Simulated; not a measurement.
Start from YN in the rock salt structure (space group Fm-3m, No. 225; a = 4.896 Å).

The other end (x = 1) is YB in the rock salt structure (space group Fm-3m, No. 225; a hypothetical phase, not in the database extracts checked): 19.32 Å³/atom, gap zero; this end may not be an ambient phase.

Level of theory: r2SCAN, without spin-orbit coupling.

Before the change:

- Shortest interatomic distance: 2.448 Å

It is then changed as follows: B replaces 25.0 % of the N, ordered in a cell of 8 atoms (starting symmetry P4/mmm) and fully relaxed.

Starting cell:

```xyz
8
Lattice="0.0000 -2.5109 -2.5109 0.0000 -2.5109 2.5109 -10.0435 0.0000 0.0000" Properties=species:S:1:pos:R:3 pbc="T T T"
N      0.0000     0.0000     0.0000
N     -7.5327    -2.5109     0.0000
N     -5.0218    -5.0218     0.0000
B     -2.5109    -2.5109     0.0000
Y     -7.5327    -2.5109     2.5109
Y     -5.0218    -2.5109     0.0000
Y     -2.5109    -5.0218     0.0000
Y    -10.0435    -2.5109     0.0000
```

**Question.** Predict the new shortest interatomic distance.

**Answer.** The shortest interatomic distance decreases by 0.061 Å, from 2.448 Å to 2.387 Å.

**Question.** How does this affect the mixing energy?

**Answer.** The mixing energy comes out as +0.11 eV/atom (to 0.01 eV only: unlike meshes or grids) (against an end that may be hypothetical).

The magnetic state is the one reached from the starting moments; the real material's order can differ, and small cells can't hold many antiferromagnetic ones. Each cell is one ordered arrangement of few atoms, which overstates ordering effects compared with a random alloy. Whether these cells are dynamically stable was not tested. Spin-polarised in the final run: Y4BN3; the other runs are not. YB has a high density of states at the Fermi level and may be magnetic at this level.
